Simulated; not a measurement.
The structure below was relaxed with plane-wave PAW DFT at the r2SCAN level (unnamed code 500 eV), no spin-orbit coupling.

```xyz
1
Lattice="-1.9812 1.9812 1.9812 1.9812 -1.9812 1.9812 1.9812 1.9812 -1.9812" Properties=species:S:1:pos:R:3 pbc="T T T"
Pb     0.0000     0.0000     0.0000
```

Question: Find the space group and the Wyckoff positions.

Answer: Space group Im-3m (No. 229); a = b = c = 3.9623 Å, α = β = γ = 90.00°

| atom | site | symmetry | x | y | z |
|---|---|---|---|---|---|
| Pb | 2a | m-3m | 0.0000 | 0.0000 | 0.0000 |

Question: Describe the coordination.

Answer: The crystal has 2 atoms in its conventional cell. Cell: a = b = c = 3.962 Å, α = β = γ = 90.00°. Pb is coordinated by 8 Pb at 3.431 Å (cubic). (Neighbours: up to the widest gap in distance over summed covalent radii, below 1.35, at either atom.)

This bcc cell is a hypothetical phase, made by putting Pb in place of Mo in bcc molybdenum; lead is fcc at ambient pressure. It was relaxed in the symmetry of its start and not tested for stability.
